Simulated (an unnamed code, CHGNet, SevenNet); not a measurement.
# White tin (β-Sn), elastic constant C12

Reference value: 61.6 GPa (measured, temperature not stated, not corrected to a static lattice; as tabulated in Blaschke (2018), arXiv:1804.01586).

```json
[
 {"level (code)": "CHGNet-r²SCAN (CHGNet)", "value (GPa)": "42.6", "cell (Å³/atom)": "33.01", "difference (%)": "-31"},
 {"level (code)": "SevenNet-l3i5 (SevenNet)", "value (GPa)": "33.2", "cell (Å³/atom)": "28.37", "difference (%)": "-46"},
 {"level (code)": "LDA (unnamed code)", "value (GPa)": "64.8", "cell (Å³/atom)": "26.17", "difference (%)": "+5.2"},
 {"level (code)": "PBE (unnamed code)", "value (GPa)": "55.7", "cell (Å³/atom)": "28.41", "difference (%)": "-9.6"},
 {"level (code)": "PBEsol (unnamed code)", "value (GPa)": "64.2", "cell (Å³/atom)": "26.88", "difference (%)": "+4.2"}
]
```

The reference's temperature isn't stated, so close values are not ranked against it. Off by more than 25 % (a bound picked here): CHGNet-r²SCAN (-31 %), SevenNet-l3i5 (-46 %). CHGNet-r²SCAN's cell relaxed away from white tin's shape: its c axis is nearly as long as a, while in white tin, and at the other levels here, c is little over half of a. Its value therefore belongs to another structure of the same symmetry, and its difference isn't a miss for white tin's own C12.

The reference has no zero-point or thermal correction, while the calculations are for a static lattice, so the differences are not the levels' errors alone.  Each level is taken at its own relaxed cell. The unnamed code's density-functional and Hartree–Fock values are scalar-relativistic unless marked +SOC, with PAW data made under PBE.

Machine-learned potentials (CHGNet-r²SCAN, SevenNet-l3i5) are trained on DFT data, which may include these solids.

Differences are worked out from the printed values.

The unnamed code is a program for electronic structure.
